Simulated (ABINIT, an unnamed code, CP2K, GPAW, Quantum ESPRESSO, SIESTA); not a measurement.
**Li (P6_3/mmc, 4 atoms in the cell) computed with different codes at matched settings**

Self-consistent single point.

```xyz
4
Lattice="3.0860 0.0000 0.0000 -1.5430 2.6725 0.0000 0.0000 0.0000 10.3899" Properties=species:S:1:pos:R:3 pbc="T T T"
Li     0.0000     0.0000     0.0000
Li     0.0000     0.0000     5.1949
Li     0.0000     1.7817     2.5975
Li     1.5430     0.8908     7.7924
```

All programs got the same cell, k-point mesh and kind of occupations (in the unnamed code's words: kpoints.mp_grid.grid = 16 16 5; scf.occupations.method = fermi_dirac; scf.occupations.width = 0.1 eV); potentials, basis and cutoffs are each program's usual ones.

| code | model | pressure (GPa) | k-points | cutoff |
|---|---|---|---|---|
| unnamed code | PBE, PAW files | -0.72 | 90 | default |
| Quantum ESPRESSO | PBE, GBRV 1.5 ultrasoft (PBE) pseudopotentials | -0.71 | 90 | 40 Ry |
| ABINIT | PBE, norm-conserving pseudopotentials (PseudoDojo nc-sr-05 PBE standard) | -0.72 | 90 | 74 Ry |
| SIESTA | GGA PBE, numerical atomic orbitals DZP, PseudoDojo PBE standard norm-conserving potentials (rewritten from UPF to PSML) | -0.53 | 683 | grid 400 Ry |
| CP2K | PBE, GPW, DZVP-MOLOPT-SR-GTH basis, GTH-PBE potentials (GTH_POTENTIALS) | -0.25 | 642 | grid 400 Ry |
| GPAW | PBE, GPAW PAW datasets PBE (gpaw-data 1.0.1) | -0.69 | 90 | 550 eV |

The spread over the programs that give each value: pressure within 0.47 GPa.

The starting cell comes from a database of computed structures (which also holds hypothetical and non-ambient phases and stackings), without a prior relaxation at this level. Its lattice was rescaled by a random factor within 2.5 % of one.

Question: Why do the programs differ, and what cannot be compared?

Answer: Differences of this kind can come from the potentials, where these differ, and from what each basis and cutoff leave unconverged. The valence holds different numbers of electrons (unnamed code 12, Quantum ESPRESSO 12, ABINIT 12, SIESTA 12, CP2K 12, GPAW 4). The zero of total energies and Fermi levels follows the potentials and each program's conventions, so they are not compared here. SIESTA and CP2K use small atom-centred bases, whose incompleteness enters pressures, forces and empty levels differently from a plane-wave cutoff. The unnamed code's pressure is given at a fixed set of plane waves, as the other plane-wave codes print theirs. The programs reduce the same mesh by symmetry to different extents, which changes the work and not the result.

Left out of this page: FLEUR (not drawn, or without a comparable value).

Keys are those of the unnamed code.
